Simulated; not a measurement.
# Rh with two functionals, uniaxial stress, 0.5 GPa compression along z

Consider Rh in the fcc (Cu type) structure (space group Fm-3m, No. 225; a = 3.8322 Å; relaxed with 0.1 eV smearing). Axes: x, y, z lie along the cube axes.

(Cell as relaxed with PBE.)

Levels (PAW, earlier PAW set): PBE (420 eV, no spin-orbit coupling); r2SCAN (500 eV, no SOC).

Each level relaxes its own structure.

```csv
base,PBE,r2SCAN
volume per atom,14.07 Å³,13.74 Å³
lattice parameter a,3.832 Å,3.802 Å
band gap,zero,zero
```

One thing is altered: uniaxial stress, 0.5 GPa compression along z; all other stress components relax to zero.

```tsv
quantity	PBE	r2SCAN
shortest interatomic distance	2.708 Å	2.687 Å
strain response (xx, yy, zz)	(+0.05, +0.05, −0.17) %	(+0.05, +0.05, −0.16) %
```

PBE's shortest interatomic distance lies 0.021 Å above r2SCAN's (0.8 %). Neither level is exact; r2SCAN is the comparison here, not a measurement.

Stability under load was not tested beyond the relaxation. All final runs are without spin polarisation.
